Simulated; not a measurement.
**How the enthalpy of formation of HfSi (model structure, started from the WC type, P-6m2, No. 187, 2 atoms in the cell) moves with the method**

No measured value is used here.

```json
[
 {"level (code)": "PBE", "value (eV/atom)": "-0.360"},
 {"level (code)": "PBEsol", "value (eV/atom)": "-0.437"},
 {"level (code)": "PBE-D3(BJ)", "value (eV/atom)": "-0.434"},
 {"level (code)": "r²SCAN", "value (eV/atom)": "(withheld)"},
 {"level (code)": "HSE06", "value (eV/atom)": "(withheld)"},
 {"level (code)": "PBE0", "value (eV/atom)": "-0.361"}
]
```

Problem. Complete the blanks.

Solution. 
- r²SCAN, value (eV/atom): -0.343
- HSE06, value (eV/atom): -0.371

Density-functional levels without +SOC have no spin–orbit coupling, which shifts binding energies of heavy elements. HSE06, PBE0: exact exchange on metals is sensitive to the k mesh and can open a false gap. Values are at the level's own equilibrium cell; HSE06 at the r²SCAN cell; PBE0 at the r²SCAN cell. The program's density-functional and Hartree–Fock values are scalar-relativistic unless marked +SOC, with PAW data made under PBE.

A model structure was made by putting elements into a prototype or built by hand; it is no filed structure, need not be a known phase, and can be a saddle point held by its symmetry.
